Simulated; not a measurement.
Structures of equal composition on the (111)B surface of zinc-blende InP (P plane on top): 2x2 In adatom at H3; 2x2 In adatom at T1; 2x2 In adatom at T4. The slabs share one bottom face, and each structure is named by its start. These are constructed structures in small cells; real faces may alloy, dewet or reconstruct in larger ones, and not all known structures of the face are among them. Slabs of about 14 Å with all that they carry, Fermi-Dirac smearing of 0.025 eV. Bottom of the slabs: H caps. Relaxed from the named starts with such symmetry as they have, on meshes of like density; energies extrapolated to zero smearing; no spin-orbit coupling, no U. Spin-polarised runs, if any, are marked in brackets, and their order is one that fits the cell; the others ran without spin. Where a second, spin-polarised start was run, the lower counts.

Host crystal: zinc-blende InP, with a band gap (PBE, scalar-relativistic without spin-orbit coupling).

All values below come from r2SCAN, at the PBE geometry (plane waves to 500 eV, PAW).

Order them by energy per 1x1 cell (lowest first) at the level r2SCAN, at the PBE geometry.

2x2 In adatom at H3 (0.000 eV, gap 0.34 eV on the mesh), 2x2 In adatom at T4 (0.076 eV (3 In–P bonds formed), gap 0.41 eV on the mesh), 2x2 In adatom at T1 (0.375 eV, no gap over 0.04 eV on the mesh)
